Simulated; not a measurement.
**Effect of biaxial strain +2.50 %, plane normal [111], relaxed out of plane on InAs**

Consider InAs in the zinc blende structure (space group F-43m, No. 216; a = 6.110 Å). Axes: x, y, z lie along the cube axes.

It is then changed as follows: biaxial strain +2.50 %, plane normal [111], relaxed out of plane (Cartesian); in-plane vectors clamped, the third vector and the atoms free.

The values are results of r2SCAN (PAW; 500 eV plane waves; no spin-orbit coupling), not measurements. k-mesh 9×9×9 (Γ-centred); smearing 0.05 eV (Fermi–Dirac).

The volume per atom rises by 1.016 Å³ to 29.52 Å³ and the space group changes from F-43m (No. 216) to R3m (No. 160). The shortest interatomic distance increases by 0.005 Å (2.646 Å → 2.651 Å) and the energy goes up by 13 meV/atom. The pressure (mean of the normal stresses, compression positive) goes from zero to -1.84 GPa. The out-of-plane strain comes out as -1.43 %. The ratio −ε⊥/ε∥ amounts to 0.57.

No phonon test of stability was made.
